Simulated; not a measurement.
## Zinc-blende InN (metastable phase): LA phonon frequency at L by level of theory

No measured value is used here.

| level (code) | value (cm⁻¹) | cell (Å³/atom) |
|---|---|---|
| LDA | 229 | 15.07 |
| PBE | 217 | 16.09 |
| PBEsol | 223 | 15.50 |
| revPBE | 213 | 16.38 |
| PBE-D3(BJ) | 222 | 15.75 |
| PBE0 | (withheld) | 15.46 |

### Question
What belongs in the gaps?

### Answer

- PBE0, value (cm⁻¹): 234

LDA, PBE, PBEsol, revPBE, PBE-D3(BJ): the solid has no gap at this level, which affects its response. PBE-D3(BJ): the dispersion coefficients are held fixed in the derivatives. Each level is taken at its own relaxed cell. K meshes differ between the levels. The program's density-functional and Hartree–Fock values are scalar-relativistic unless marked +SOC, with PAW data made under PBE.
